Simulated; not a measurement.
The parent structure is Ge in the diamond structure (space group Fd-3m, No. 227; a = 5.7612 Å). Axes: x, y, z lie along the cube axes.

Computed with PBE (PAW, no SOC).

Base values:

Shortest interatomic distance: 2.495 Å
Pressure: 0.0 GPa

It is then changed as follows: the cell is stretched by 1.66 % along x with no lateral relaxation, atoms relaxed at fixed cell.

How does this affect the energy relative to the base?

The energy rises by 2.0 meV/atom.

How does this affect the shortest interatomic distance?

The shortest interatomic distance increases by 0.014 Å to 2.509 Å.

What happens to the pressure?

The pressure (mean of the normal stresses, compression positive) goes from zero to -0.9 GPa.

A case with no gap was solved on a k-mesh chosen for an insulator, which is coarse for it. The cells carry an imposed strain or load. Stability against distortions was not tested.
